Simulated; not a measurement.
**A computed series for WC: response to strain**

The reference is WC (space group P-6m2, No. 187; a = 2.9127 Å, c = 2.8354 Å; relaxed with 0.1 eV smearing). Axes: x lies along a and z along c of the hexagonal cell.

Strains are applied to the cell and any free atomic positions relax.

Calculations: r2SCAN (PAW, no SOC).

Candidates:
(a) tensor shear ε_xz = +1.43 %
(b) tensor shear ε_xz = +0.86 %
(c) tensor shear ε_xz = +1.14 %
(d) tensor shear ε_xz = +2.00 %

Notes on the quantities. energy relative to the base: free energy F.

Q: Order them by energy relative to the base, highest first.

A: (d) tensor shear ε_xz = +2.00 % (+16 meV/atom), (a) tensor shear ε_xz = +1.43 % (+8.4 meV/atom), (c) tensor shear ε_xz = +1.14 % (+5.3 meV/atom), (b) tensor shear ε_xz = +0.86 % (+3.0 meV/atom)

Whether these cells are dynamically stable was not tested. The final runs are not spin-polarised.
